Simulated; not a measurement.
Step 8 of a relaxation of a melt-quenched model of amorphous Ga$_{24}$O$_{41}$Ta$_{2}$. It is a model cell: composition and starting density were chosen by hand, and all elements were melted together.

```
Ga24Ta2O41
1.0
    8.87380     0.05091     0.01422
    0.05091     9.83089     0.15336
    0.01422     0.15336     9.62087
Ga O Ta
24 41 2
Direct
  0.49168   0.35277   0.35803
  0.82633   0.27516   0.51397
  0.48484   0.19954   0.64089
  0.53743   0.52684   0.07937
  0.70865   0.57487   0.35115
  0.69918   0.30446   0.86564
  0.34888   0.60480   0.50455
  0.71720   0.80816   0.79156
  0.62444   0.87690   0.48386
  0.31829   0.87242   0.66478
  0.87353   0.73218   0.10486
  0.89178   0.01466   0.32575
  0.02171   0.55341   0.38044
  0.41965   0.04132   0.93187
  0.77055   0.01807   0.00496
  0.52188   0.84896   0.18548
  0.05314   0.32726   0.89426
  0.94300   0.80965   0.55375
  0.83391   0.31101   0.16840
  0.21086   0.84884   0.33638
  0.18998   0.12329   0.47887
  0.94050   0.59776   0.85589
  0.97071   0.07915   0.72392
  0.24518   0.76473   0.99271
  0.37270   0.61650   0.97083
  0.21203   0.50442   0.41332
  0.32901   0.10848   0.08757
  0.89834   0.58377   0.22254
  0.30442   0.90078   0.86219
  0.56675   0.96325   0.32206
  0.87193   0.70227   0.70160
  0.84801   0.19664   0.32676
  0.04720   0.74639   0.39811
  0.85934   0.45844   0.46164
  0.82268   0.96946   0.50625
  0.02615   0.19675   0.56677
  0.79710   0.24089   0.70925
  0.11098   0.01634   0.33312
  0.11184   0.49126   0.79252
  0.60318   0.67367   0.18755
  0.09699   0.92105   0.63491
  0.55394   0.44275   0.90118
  0.33080   0.65121   0.69403
  0.66691   0.41422   0.22061
  0.86400   0.91901   0.15623
  0.35413   0.80050   0.47141
  0.30773   0.81859   0.16916
  0.34834   0.06397   0.59390
  0.53363   0.15800   0.82413
  0.06522   0.14671   0.87484
  0.52158   0.52096   0.44084
  0.75688   0.69055   0.94643
  0.57847   0.93293   0.01308
  0.74714   0.19979   0.03282
  0.86993   0.42303   0.92983
  0.04812   0.71139   0.98626
  0.39393   0.41427   0.18242
  0.30551   0.23763   0.35208
  0.04577   0.30781   0.13863
  0.55933   0.85916   0.67197
  0.26490   0.34707   0.95596
  0.82996   0.96431   0.83086
  0.38792   0.36804   0.67344
  0.60414   0.24335   0.48716
  0.74718   0.72902   0.44962
  0.25332   0.27033   0.15127
  0.33863   0.48500   0.81575
```

Calculation: PBE, scalar-relativistic without spin-orbit coupling (plane waves to 420 eV, PAW). Sampling: the zone centre alone; Fermi-Dirac width 0.02 eV; no spin polarisation.

Predict the force on each atom.


```tsv
atom	Fx	Fy	Fz
Ga1	-0.12	-0.06	-0.03
Ga2	0.00	0.02	0.02
Ga3	0.03	0.01	-0.03
Ga4	-0.11	0.06	-0.02
Ga5	0.01	0.03	0.04
Ga6	-0.12	0.05	-0.03
Ga7	-0.03	0.04	-0.04
Ga8	-0.03	-0.09	-0.02
Ga9	-0.04	-0.01	0.09
Ga10	-0.06	-0.12	-0.05
Ga11	0.02	-0.05	0.00
Ga12	0.05	0.01	0.00
Ga13	0.03	-0.02	-0.02
Ga14	0.04	-0.04	0.03
Ga15	-0.04	-0.03	0.05
Ga16	-0.01	0.00	-0.05
Ga17	-0.14	-0.24	-0.06
Ga18	-0.03	-0.07	-0.05
Ga19	0.15	0.03	-0.05
Ga20	-0.04	-0.02	-0.02
Ga21	0.02	0.28	-0.15
Ga22	-0.02	0.07	-0.03
Ga23	0.06	-0.10	-0.17
Ga24	0.02	-0.02	-0.02
O25	-0.02	0.13	0.05
O26	0.02	-0.03	0.07
O27	0.08	-0.23	-0.02
O28	0.01	-0.02	0.06
O29	-0.01	0.02	0.06
O30	0.03	0.04	-0.03
O31	-0.02	0.00	0.03
O32	-0.02	0.03	-0.08
O33	0.00	-0.01	0.07
O34	-0.02	0.02	-0.05
O35	0.05	-0.02	0.06
O36	0.07	-0.07	-0.01
O37	-0.02	0.00	0.00
O38	0.08	0.08	0.06
O39	-0.11	0.07	-0.10
O40	-0.01	0.01	0.04
O41	-0.02	-0.07	0.14
O42	0.13	-0.10	0.02
O43	0.05	-0.11	-0.02
O44	0.10	-0.09	-0.05
O45	0.02	0.05	-0.03
O46	-0.01	0.05	0.04
O47	0.00	0.01	-0.02
O48	-0.04	0.00	0.04
O49	0.03	0.03	0.00
O50	-0.02	0.00	0.02
O51	0.03	-0.07	-0.02
O52	-0.02	0.02	0.05
O53	0.01	0.02	0.04
O54	-0.01	0.02	0.01
O55	0.04	-0.04	0.04
O56	-0.01	0.06	0.06
O57	0.05	0.06	-0.03
O58	-0.08	-0.03	0.04
O59	-0.41	0.10	0.13
O60	0.02	0.02	0.00
O61	-0.07	-0.05	0.21
O62	0.03	0.07	0.01
O63	-0.05	-0.05	-0.08
O64	-0.02	0.03	-0.01
O65	0.01	-0.01	-0.04
Ta66	0.30	0.00	0.08
Ta67	0.20	0.35	-0.23
```
(forces in eV/Å)
